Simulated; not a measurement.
Start from Tm in the hcp (Mg type) structure (space group P6_3/mmc, No. 194; a = 3.668 Å, c = 5.969 Å; ferromagnetic). Axes: x lies along a and z along c of the hexagonal cell.

The values are results of PBE (PAW, scalar-relativistic without spin-orbit coupling), not measurements.

For the base:

- Largest site moment: 1.18 μB
- Magnetic state: ferromagnetic
- Shortest interatomic distance: 3.660 Å

Now apply this change: a free-standing slab of 2 layers (2 atoms, 1 a layer) is cut normal to the z axis, with 15 Å of vacuum and the in-plane cell held at bulk.

Task: How does this affect the largest site moment, excess energy per area of both faces, magnetic state and shortest interatomic distance?

Result: The largest site moment drops by 0.07 μB, from 1.18 μB to 1.11 μB; the excess energy per area of both faces (slab less bulk energy over the cell's area: twice a surface energy) comes out as 1.24 J/m²; the magnetic state stays ferromagnetic; the shortest interatomic distance shrinks by 0.110 Å to 3.550 Å.

Other magnetic orders, which the real material may have, were not ruled out. The 4f electrons are in the valence with no U and their state was not checked, so volumes and moments can be off. The excess energy carries the mismatch between the slab's and the bulk's meshes. Stability against distortions was not tested.
